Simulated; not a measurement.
BiOF, pressure series

Start from BiOF (space group P4/nmm, No. 129).

```cif
data_Bi2F2O2
_chemical_formula_sum 'Bi2 O2 F2'
_space_group_name_H-M_alt 'P 1'
_space_group_IT_number 1
_cell_length_a 3.73665
_cell_length_b 3.73665
_cell_length_c 6.16274
_cell_angle_alpha 90.000
_cell_angle_beta 90.000
_cell_angle_gamma 90.000
loop_
_space_group_symop_operation_xyz
  'x, y, z'
loop_
_atom_site_label
_atom_site_type_symbol
_atom_site_fract_x
_atom_site_fract_y
_atom_site_fract_z
_atom_site_occupancy
Bi1 Bi 0.00000 0.50000 0.78984 1
Bi2 Bi 0.50000 0.00000 0.21016 1
O1 O 0.00000 0.00000 0.00000 1
O2 O 0.50000 0.50000 0.00000 1
F1 F 0.50000 0.00000 0.64945 1
F2 F 0.00000 0.50000 0.35055 1
```

Cell and atoms are relaxed at each pressure.

All numbers come from Kohn–Sham DFT with the PBEsol functional, run with PAW and 420 eV plane waves, without spin-orbit coupling. The width of the top valence band is read from a finite set of k-points, so its differences of a few hundredths of an eV between rows are not a pressure trend.

```
change            width of the top valence band  band gap  shortest interatomic distance
----------------  -----------------------------  --------  -----------------------------
base                                    1.04 eV   3.17 eV                        2.273 Å
pressure −2 GPa                         1.07 eV         ?                        2.282 Å
pressure −1 GPa                         1.08 eV   3.14 eV                        2.278 Å
pressure 0.7 GPa                        1.04 eV   3.19 eV                        2.270 Å
pressure 1.5 GPa                        1.05 eV   3.21 eV                        2.267 Å
pressure 3 GPa                          1.05 eV         ?                        2.261 Å
pressure 5 GPa                          1.06 eV   3.31 eV                        2.254 Å
pressure 10 GPa                         1.08 eV         ?                        2.237 Å
```

Question: Fill in the withheld entries from the trend.

Answer: 
- pressure −2 GPa, band gap: 3.11 eV
- pressure 3 GPa, band gap: 3.26 eV
- pressure 10 GPa, band gap: 3.43 eV

With Bi present, leaving out spin-orbit coupling can change the band edges. Load acts through the strain it causes; cell and atoms are relaxed under it. No phonon test of stability was made. Competing high-pressure phases were not computed.
